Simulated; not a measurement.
Worked sum: energy of one spin order of SrVHO2 (P4/mmm) over another

We look at the energy of one spin order of SrVHO2 (P4/mmm) over another. The value is E(A) − E(B), in meV per atom.

A: SrVHO2 (P4/mmm), 10 atoms in the cell; this is a structure built by hand that this text hasn't matched to a measured one; metallic (partly filled levels) with PBE; spin state with PBE: moments up on 1 and down on 1 atoms, net moment 0.0 μB a cell.
```yaml
crystal:
  lattice:
    - [2.77891, 2.77891, -3.68394]
    - [-2.77891, 2.77891, 3.68394]
    - [2.77891, -2.77891, 3.68394]
  atoms:
    - { symbol: Sr, position: [0.50000, 0.75000, 0.25000] }
    - { symbol: V, position: [0.00000, 0.00000, 0.00000] }
    - { symbol: O, position: [0.50000, 0.25000, 0.25000] }
    - { symbol: O, position: [0.00000, 0.25000, 0.75000] }
    - { symbol: H, position: [0.00000, 0.25000, 0.25000] }
    - { symbol: Sr, position: [0.50000, 0.25000, 0.75000] }
    - { symbol: V, position: [0.00000, 0.50000, 0.50000] }
    - { symbol: O, position: [0.50000, 0.75000, 0.75000] }
    - { symbol: O, position: [0.00000, 0.75000, 0.25000] }
    - { symbol: H, position: [0.00000, 0.75000, 0.75000] }
```
Directions of the spins, in the order of the atoms (0 for none): 0 + 0 0 0 0 - 0 0 0.

B: SrVHO2 (P4/mmm), 5 atoms in the cell; this is a structure built by hand that this text hasn't matched to a measured one; metallic (partly filled levels) with PBE; spin state with PBE: net moment 1.9 μB a cell.
```xyz
5
Lattice="0.0000 0.0000 3.7060 3.9414 0.0000 0.0000 0.0000 3.9414 0.0000" Properties=species:S:1:pos:R:3 pbc="T T T"
Sr     1.9707     1.9707     1.8530
V      0.0000     0.0000     0.0000
O      1.9707     0.0000     0.0000
O      0.0000     1.9707     0.0000
H      0.0000     0.0000     1.8530
```

The program with PAW potentials; structures come from PBE relaxations, nuclei static, no net charge. The program runs with its PAW set soft_1. Other levels take these structures. The lattices are those relaxed with PBE, so at other levels the solids can be strained, which adds to the spread. A dispersion term (D3(BJ), or D4 for r2SCAN) was computed beside these levels and is taken off wherever the name lacks it. No Hubbard U is applied. No search over spin orders was made beyond those shown.

Total energies of the cells in eV, at zero smearing width. They compare only within one column; the weights balance every element.

```
cell                atoms  weight           PBE          RPBE
------------------  -----  ------  ------------  ------------
A: SrVHO2 (P4/mmm)     10      +1  -15224.69550  -15253.78849
B: SrVHO2 (P4/mmm)      5      −2   -7612.25789   -7626.82771
```

PBE: (-15224.69550) − 2 × (-7612.25789) = -0.180 eV; dividing by 10 atoms gives -18 meV/atom.

RPBE: (-15253.78849) − 2 × (-7626.82771) = -0.133 eV; dividing by 10 atoms gives -13 meV/atom.
